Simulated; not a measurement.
## SnS2: strain tensor (xx, yy, zz, yz, xz, xy) = (−1.17, +0.31, −0.29, −0.30, +1.54, +0.27) %

Consider SnS2 in the CdI2 type structure (space group P-3m1, No. 164; a = 3.661 Å, c = 5.964 Å; layered, stacked along the Cartesian z axis). Axes: x lies along a and z along c of the hexagonal cell.

Now apply this change: the symmetric strain tensor [-0.0117 0.0026 0.0154; 0.0026 0.0031 -0.0030; 0.0154 -0.0030 -0.0029]; the atoms relax in the strained cell.

The values are results of an electronic-structure code, r2SCAN+rVV10, PAW, cutoff 500 eV, spin-orbit coupling left out, not measurements. Γ-centred 10×10×6 mesh, Fermi–Dirac width 0.05 eV.

- Volume per atom: 22.80 Å³ (base 23.07 Å³)
- Space group: P-1 (No. 2) (base P-3m1 (No. 164))
- Shortest interatomic distance: 2.560 Å (base 2.571 Å)
- Energy relative to the base (free energy F): +2.0 meV/atom
- Pressure (mean of the normal stresses, compression positive): 0.62 GPa (base 0.00 GPa)
- Band gap: 1.70 eV (base 1.76 eV)
- Gap character: indirect, k = (0.100, 0.100, 0) in the run's primitive reciprocal basis → k = (-1/2, -1/2, 1/3) in the run's primitive reciprocal basis
- Largest internal atomic displacement: 0.040 Å
- Stress (xx, yy, zz, yz, xz, xy; compression positive): (1.56, 0.05, 0.25, -0.02, -0.26, -0.22) GPa

Final structure:

```yaml
crystal:
  lattice:
    - [3.61804, 0.00970, 0.05638]
    - [-1.80062, 3.17539, -0.03754]
    - [0.09185, -0.01759, 5.94687]
  atoms:
    - { symbol: Sn, position: [0.00000, 0.00000, 0.00000] }
    - { symbol: S, position: [0.32386, 0.66899, 0.24707] }
    - { symbol: S, position: [0.67614, 0.33101, 0.75293] }
```

No phonon test of stability was made. k-point labels follow each cell's own Brillouin zone.
